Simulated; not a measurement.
Subject: the energy of the reaction as written. Reaction: Pt (fcc) + Au (fcc) → cell A. A negative value means that the right-hand side lies lower.

Cell A: a sheet of composition PtAu built on Pt (fcc, Fm-3m) (111), with 1 atoms on that crystal's sites, 2 atoms, rectangular cell of 2.81 × 4.86 Å (13.7 Å²), symmetry Pmmm within 0.02 Å, 0.0 Å thick under 16 Å of vacuum, in-plane vectors held at the crystal's; planes from bottom to top: PtAu, all atoms in one plane; foreign atoms: Au bound to 4 Pt at 2.81 Å; spin state with PBE: run without spin, k-point mesh 17×10×1.
```xyz
2
Lattice="2.8085 0.0000 0.0000 0.0000 4.8645 0.0000 0.0000 0.0000 16.0000" Properties=species:S:1:pos:R:3 pbc="T T T"
Au     0.0000     0.0000     8.0000
Pt     1.4043     2.4322     8.0000
```

Reference: Pt (fcc, Fm-3m), 2 atoms in the cell, the relaxed perfect crystal repeated, atoms not moved again, k-point mesh 17×10×21 on the run's own vectors.

Reference: Au (fcc, Fm-3m), 1 atom in the cell, k-point mesh 24×24×24 on the run's own vectors. Conventional cell: a = b = c = 4.1580 Å, α = β = γ = 90.00°.

Plane-wave PAW calculations with the program, its PAW set soft_1, cutoff 420 eV, 500 eV for r2SCAN. The structures are at rest with PBE, within the held lattices; other levels are single points on them. Neutral cells; Fermi-Dirac smearing of at most 0.10 eV in the solids, energies taken to zero width. The lattices are those relaxed with PBE or held as stated, so at other levels the solids can be strained, which adds to the spread. A dispersion term (D3(BJ), or D4 for r2SCAN) was computed beside these levels and is taken off wherever the name lacks it. Nuclei at rest; no vibrational terms. Spin-orbit coupling is left out. Cell A has symmetry Pmmm within 0.02 Å and got no random move, so less symmetric positions, which may lie lower, weren't tried.

**Question.** Give the value at the level r2SCAN.

**Answer.** 1.98 eV, for Pt (fcc) + Au (fcc) → cell A.

**Question.** List the value at the remaining levels and say how far they part.

**Answer.** 
```
Level  value (eV)  less r2SCAN
-----  ----------  -----------
PBE          1.64        -0.34
```

The levels shown span 0.34 eV, from PBE (1.64) to r2SCAN (1.98).
